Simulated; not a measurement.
```yaml
crystal:
  lattice:
    - [-0.00046, 5.55317, 5.55308]
    - [5.55448, -0.00182, 5.55444]
    - [5.55314, 5.55319, -0.00048]
  atoms:
    - { symbol: Zn, position: [0.99970, 0.00109, 0.00037] }
    - { symbol: Zn, position: [0.99703, 0.00995, 0.49654] }
    - { symbol: Zn, position: [0.00731, 0.49258, 0.00685] }
    - { symbol: Zn, position: [0.00639, 0.49220, 0.49275] }
    - { symbol: Zn, position: [0.49685, 0.01056, 0.99747] }
    - { symbol: Zn, position: [0.49584, 0.01026, 0.49739] }
    - { symbol: Zn, position: [0.49182, 0.49247, 0.00773] }
    - { symbol: Zn, position: [0.50390, 0.48840, 0.50311] }
    - { symbol: S, position: [0.12509, 0.12450, 0.12510] }
    - { symbol: S, position: [0.12458, 0.12416, 0.62640] }
    - { symbol: S, position: [0.12357, 0.62693, 0.12446] }
    - { symbol: Se, position: [0.12369, 0.62605, 0.62449] }
    - { symbol: S, position: [0.62571, 0.12431, 0.12573] }
    - { symbol: S, position: [0.62545, 0.12367, 0.62584] }
    - { symbol: Se, position: [0.62481, 0.62630, 0.12329] }
    - { symbol: Se, position: [0.62432, 0.62606, 0.62517] }
```

The mixing enthalpy is taken against the end members in the zinc blende type, relaxed in the same cell and mesh.

Methods: PBE (plane waves to 420 eV, PAW); PBE with spin-orbit coupling (plane waves to 420 eV, PAW). Geometries and values that name no level are of the first. Values not marked SOC have no spin–orbit coupling; PBE gaps are too small against experiment. Its k-point mesh 4×4×4, Fermi–Dirac width 0.01 eV.

Problem. Give the composition and order of this alloy cell, and its volume, bond lengths, mixing enthalpy and gap.

Solution. A 16-atom cell of Zn(S,Se) started in the zinc blende structure, site fractions S 0.625, Se 0.375, short-range order -0.07 among the nearest mixed sites of the first mixed sublattice (0 is random, a negative value favours unlike neighbours), space group P1 at the end.
volume per atom: 21.42 Å³
S–Zn bonds (within 1.22 times the sum of covalent radii): 2.378 Å on average, from 2.340 to 2.400 (20)
Se–Zn bonds (within 1.22 times the sum of covalent radii): 2.453 Å on average, from 2.437 to 2.465 (12)
mixing enthalpy per site of the mixed sublattice: 23 meV
departure of the mean lattice parameter from Vegard's line: under 0.15 %, inside the noise of the relaxations
PBE gap over the mesh and listed points off it: 1.49 eV
PBE+SOC gap over the mesh and listed points off it: 1.40 eV
gap bowing from this cell (PBE): 0.8 eV
